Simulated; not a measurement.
Surface energy of the (110) surface of rock-salt TaN (a high-symmetry phase, unstable at 0 K and held by its symmetry) in its 1x1 cell (cut with top plane N + Ta, bottom plane N + Ta), outermost plane spacing 1.56 Å in the ideal cut, worked from total energies, which count from the potentials' own zero.

Method: LDA, at the PBE geometry (plane waves to 420 eV, PAW).

Slab: 16 atoms, N8Ta8, 10.9 Å thick at the start; k 12x9x1, smearing 0.1 eV, dipole-corrected; single point; on the structure that PBE left under its start's symmetry; no spin, no spin-orbit, no U.

```
quantity                                              value
-------------------------------------------  --------------
slab, N8Ta8                                  -80464.6396 eV
bulk cell, NTa, on the slab's in-plane mesh  -10058.6555 eV
area of one face                                  13.797 Å²
```

Task: What surface energy follows, as the mean over the slab's two faces?

Result: the slab holds N = 8 bulk cells, so E(slab) − N·E(bulk) = 4.604 eV. Divided by 2A = 27.59 Å² this is 166.9 meV/Å², and with 1 eV/Å² = 16.02 J/m², γ = 2.67 J/m².
